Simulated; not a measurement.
Structure of liquid or glassy (it is in mid-quench) germanium telluride (Ge30Te30) (periodic cell): The frame is taken from the quench, at a set temperature of 517 K (mean kinetic temperature of the ramp that ends there 551 K), run with the CHGNet potential and a short-range wall. The volume is set by the preparation, not predicted. It is a model cell: composition and starting density were chosen by hand, and all elements were melted together. Levels lie close to the Fermi energy in this frame, and no moments were tried. The stretch lasted under a few ps.

```
GeTe
1.0
   11.97405     0.00000     0.00000
    0.00000    11.97405     0.00000
    0.00000     0.00000    11.97405
Ge Te
30 30
Direct
  0.36588   0.91433   0.30783
  0.81187   0.60480   0.78275
  0.17044   0.41601   0.37396
  0.16695   0.41923   0.65188
  0.54152   0.89255   0.91339
  0.04840   0.68270   0.63931
  0.62877   0.22219   0.61348
  0.72750   0.89400   0.47105
  0.20355   0.25284   0.53341
  0.57345   0.41358   0.89114
  0.31106   0.77110   0.72576
  0.69903   0.41776   0.70517
  0.81857   0.90199   0.03101
  0.79697   0.37761   0.13536
  0.99921   0.00504   0.58842
  0.08488   0.59658   0.26557
  0.99818   0.20995   0.46485
  0.02557   0.11831   0.28636
  0.61676   0.13418   0.09173
  0.15502   0.48569   0.85291
  0.10031   0.08182   0.03054
  0.41726   0.51054   0.81730
  0.30733   0.15394   0.79691
  0.78847   0.59373   0.40833
  0.48669   0.65866   0.05400
  0.53853   0.17772   0.30015
  0.22323   0.08466   0.38731
  0.10393   0.79768   0.79524
  0.75671   0.85487   0.24786
  0.51260   0.70731   0.74609
  0.85410   0.22265   0.66130
  0.30297   0.52727   0.02849
  0.83435   0.14114   0.06686
  0.68774   0.71499   0.94788
  0.38436   0.39353   0.28536
  0.61469   0.71902   0.33756
  0.59896   0.58794   0.58164
  0.23278   0.99988   0.61486
  0.27745   0.15121   0.15442
  0.04930   0.34312   0.20507
  0.93238   0.96762   0.81401
  0.76841   0.09769   0.36476
  0.11233   0.23993   0.86127
  0.72434   0.79116   0.66003
  0.06189   0.86752   0.09262
  0.51803   0.01226   0.45670
  0.56526   0.10288   0.80266
  0.26326   0.61215   0.56530
  0.50812   0.94920   0.13479
  0.30778   0.69530   0.26452
  0.96554   0.50091   0.58978
  0.03723   0.64630   0.94169
  0.00144   0.82107   0.47203
  0.30617   0.90423   0.94122
  0.72166   0.35812   0.38735
  0.56256   0.45192   0.14172
  0.43049   0.23337   0.96755
  0.87111   0.61303   0.19496
  0.39166   0.28849   0.63770
  0.83520   0.39856   0.89671
```

Calculation: PBE-D3(BJ), scalar-relativistic without spin-orbit coupling, PAW (unnamed code default set, large-core Te) (plane waves to 420 eV). Sampling: one k-point at (1/4, 1/4, 1/4); Fermi-Dirac width 0.05 eV; no spin polarisation. One k-point is coarse where levels lie close to the Fermi energy, as here: forces can move by some tenths of an eV/Å on a denser mesh.

Task: What static pressure (without the ions' kinetic part) does the frame have on this sampling and cutoff?

Result: 1.10 GPa

Task: Give the DFT forces beside those of the CHGNet potential, and the mean absolute difference of the components.

Result: 
```
atom     Fx     Fy     Fz  Fx CHGNet  Fy CHGNet  Fz CHGNet
----  -----  -----  -----  ---------  ---------  ---------
Ge1   -0.76  -0.07   0.62      -0.53      -0.15       0.34
Ge2    0.92  -0.72   0.41       0.40      -0.23       0.03
Ge3    0.07   0.31   0.42       0.46       0.05      -0.02
Ge4    0.22   0.52   0.14       0.18       0.15       0.24
Ge5   -0.73   0.29  -0.59      -0.42       0.16      -0.50
Ge6    0.62   0.60  -0.92       0.63       0.90      -0.47
Ge7    0.15  -0.20  -0.51       0.29       0.05      -0.03
Ge8   -0.07   0.43  -0.39       0.11       0.42      -0.64
Ge9   -0.41  -0.49  -1.06      -0.55      -0.13      -0.62
Ge10   1.02  -0.72   1.01       0.54      -0.43       0.26
Ge11  -0.32   0.83   0.15       0.05       0.19       0.12
Ge12  -0.07  -0.14  -0.15      -0.11      -0.22       0.11
Ge13   0.66   0.13  -0.02       0.68       0.21      -0.07
Ge14   0.17   0.38   0.28       0.02       0.04       0.41
Ge15   0.40   0.58   0.38       0.01       0.29       0.41
Ge16   0.57  -0.17   0.22       0.10      -0.03       0.10
Ge17  -0.62   0.27   1.33      -0.27      -0.06       0.48
Ge18  -0.05  -0.56  -1.09       0.16      -0.03      -0.31
Ge19  -0.48   0.75  -0.01      -0.09       0.73      -0.10
Ge20   0.44  -0.98   0.31       0.23      -0.49      -0.11
Ge21  -0.17  -0.05   0.19       0.06      -0.22       0.04
Ge22  -1.23   0.99  -0.38      -0.58       0.50       0.16
Ge23  -0.19  -1.06  -0.37      -0.03      -0.55      -0.06
Ge24   0.43  -0.44   0.10       0.19      -0.60       0.20
Ge25  -0.31   0.24   0.62      -0.15      -0.05       0.28
Ge26   0.12   0.74   0.01       0.18       0.47       0.12
Ge27   0.15  -0.21  -0.17      -0.03      -0.03      -0.31
Ge28   0.07   1.13   0.76      -0.15       0.77       0.33
Ge29   0.37   0.42  -0.89       0.43       0.38      -0.22
Ge30  -0.05   0.15   0.87      -0.59      -0.04       0.43
Te31   0.32  -0.05   0.07      -0.09      -0.15      -0.15
Te32  -0.71  -0.69  -0.54      -0.10      -0.05      -0.57
Te33   0.56  -0.05   0.12       0.09      -0.18      -0.16
Te34   0.75  -0.65   0.06       0.17      -0.21       0.33
Te35  -0.60  -0.07   0.91      -0.19      -0.36       0.59
Te36  -1.05  -0.25  -0.08      -0.55      -0.13      -0.12
Te37  -0.89  -0.81  -0.51      -0.24      -0.52      -0.26
Te38  -0.14  -0.57   0.34      -0.07      -0.06      -0.11
Te39  -0.18   0.29   0.48      -0.17      -0.13       0.46
Te40   0.03   0.01  -0.53      -0.25       0.02      -0.09
Te41   0.42  -0.52  -0.64       0.22      -0.43      -0.03
Te42   0.63   0.20   0.01       0.18      -0.01      -0.26
Te43  -0.53   0.76  -0.22      -0.13       0.35      -0.02
Te44   0.50   0.69   0.63       0.34       0.35       0.39
Te45  -0.50  -0.27   0.14      -0.34       0.15       0.14
Te46  -0.46  -0.32   0.56      -0.30      -0.07       0.35
Te47   0.52  -0.17  -0.01       0.40      -0.38      -0.12
Te48  -0.35  -0.07  -0.36      -0.19       0.16       0.14
Te49   1.09  -0.57  -0.03       0.22      -0.54       0.19
Te50   0.27   0.22   0.00      -0.11       0.32      -0.01
Te51  -1.32  -1.32  -0.43      -0.88      -0.84      -0.43
Te52  -0.79   0.34   0.45      -0.33       0.03       0.32
Te53  -0.28  -0.44  -0.87      -0.13      -0.18      -0.36
Te54  -0.22  -0.20  -0.38       0.03      -0.41      -0.49
Te55  -0.10   0.09  -0.05       0.04       0.06      -0.23
Te56   0.78   0.14  -0.72       0.46       0.20      -0.33
Te57   0.72   0.34   0.07       0.24       0.30       0.28
Te58  -0.10   0.04  -0.27      -0.06      -0.05       0.00
Te59   0.46   0.90  -0.03       0.69       0.58      -0.20
Te60   0.25   0.06   0.60      -0.18       0.11       0.18
```
(forces in eV/Å)
Mean absolute difference 0.275 eV/Å against an r.m.s. DFT component of 0.54 eV/Å.
